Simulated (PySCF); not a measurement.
PySCF 2.14.0, PBE/def2-svp, df: Hf(OH)3(Cp) ([OH][Hf+]([OH])[OH].c1cc[cH-]c1), 17 atoms. The geometry is a generated start, not checked to be a minimum at this level.

```json
{
  "task": "energy",
  "method": "pbe",
  "basis": "def2-svp",
  "two_electron_scheme": "density fitting",
  "mol.max_memory": "3000 MB",
  "mf.max_cycle": "100",
  "mf.init_guess": "minao (default)",
  "mf.DIIS": "CDIIS (default)",
  "mf.diis_space": "8 (default)",
  "mf.conv_tol": "1e-09 (default)",
  "mf.grids.level": "3 (default)",
  "effective_core_potentials": "those of the basis set, past Kr",
  "basis_functions": "184",
  "grid_points": "215096"
}
```

```xyz
17

Hf     0.0118     0.8258     0.0173
O      0.0297     1.7695    -1.6061
H      0.6155     2.5314    -1.5340
O      1.4206     1.7368     0.8581
H      1.0868     2.4991     1.3443
O     -1.4092     1.7601     0.8120
H     -1.7029     2.4622     0.2206
C      0.0987    -1.3036     1.1895
C      1.1684    -1.3037     0.2609
C      0.6168    -1.2840    -1.0414
C     -0.7941    -1.2738    -0.9195
C     -1.1136    -1.2932     0.4588
H      0.1903    -1.4548     2.2569
H      2.2134    -1.4437     0.5029
H      1.1674    -1.4105    -1.9638
H     -1.4968    -1.3931    -1.7333
H     -2.1027    -1.4247     0.8768
```

Charge 0 and multiplicity 1 are set for this test and not shown to be the ground state.

One run each on 2 threads, 1 BLAS thread. Values of level_shift (Hartree) tried: 0 (default), 0.1, 0.3, 1.

Task: How does the count of Fock builds change with level_shift (Hartree), and where is it least?

Result: Fewest Fock builds, within one of each other: 0 (default) with 15, 0.1 with 14. The count rises to 38 at 1. All converge to one solution.

```json
[
 {"level_shift (Hartree)": "0 (default)", "Fock builds": "15", "end": "same solution"},
 {"level_shift (Hartree)": "0.1", "Fock builds": "14", "end": "same solution"},
 {"level_shift (Hartree)": "0.3", "Fock builds": "17", "end": "same solution"},
 {"level_shift (Hartree)": "1", "Fock builds": "38", "end": "same solution"}
]
```
